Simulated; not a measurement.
A structure of Zr-slab on WSe2 (a run towards one local minimum of the spacing) (WSe2 trigonal-prismatic (1H); facing atoms over hollows or bridges; layers strained to one cell) off equilibrium:

```
CELL_PARAMETERS angstrom
      3.28548     0.00000     0.00000
     -1.64274     2.84531     0.00000
      0.00000     0.00000    31.94000
ATOMIC_POSITIONS crystal
  Se 0.66667 0.33333 0.28178
  W  0.33333 0.66667 0.33438
  Se 0.66667 0.33333 0.38698
  Zr 0.00000 0.00000 0.47777
  Zr 0.33333 0.66667 0.55792
  Zr 0.00000 0.00000 0.63807
  Zr 0.33333 0.66667 0.71822
```

All values below come from PBE+D3(BJ) (plane waves to 420 eV, PAW). No spin–orbit coupling. Its k-point mesh 15×15×1, Fermi–Dirac width 0.05 eV. A dipole correction is on.

What forces act on the atoms (eV/Å, in the order given)?


| atom | Fx | Fy | Fz |
|---|---|---|---|
| Se1 | 0.000 | 0.000 | -0.090 |
| W2 | 0.000 | 0.000 | -0.494 |
| Se3 | 0.000 | 0.000 | 0.914 |
| Zr4 | 0.000 | 0.000 | 0.241 |
| Zr5 | 0.000 | 0.000 | -0.508 |
| Zr6 | 0.000 | 0.000 | 0.600 |
| Zr7 | 0.000 | 0.000 | -0.663 |
